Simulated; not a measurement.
# Al, response to strain

The reference is Al in the fcc (Cu type) structure (space group Fm-3m, No. 225; relaxed with 0.1 eV smearing).

```yaml
crystal:
  lattice:
    - [0.00000, 1.99683, 1.99683]
    - [1.99683, 0.00000, 1.99683]
    - [1.99683, 1.99683, 0.00000]
  atoms:
    - { symbol: Al, position: [0.00000, 0.00000, 0.00000] }
```

Strains are applied to the cell and any free atomic positions relax.

Level of theory: DFT with r2SCAN, PAW potentials and a 500 eV plane-wave cutoff, without spin-orbit coupling.

Candidates:
(a) isotropic strain −0.50 %
(b) isotropic strain −2.00 %
(c) isotropic strain −1.50 %
(d) isotropic strain −3.00 %
(e) isotropic strain −1.00 %

Notes on the quantities. energy relative to the base: free energy F.

Problem. Order them by energy relative to the base, highest first.

Solution. (d) isotropic strain −3.00 % (+41 meV/atom), (b) isotropic strain −2.00 % (+18 meV/atom), (c) isotropic strain −1.50 % (+9.8 meV/atom), (e) isotropic strain −1.00 % (+4.3 meV/atom), (a) isotropic strain −0.50 % (+1.0 meV/atom)

Stability against distortions was not tested.
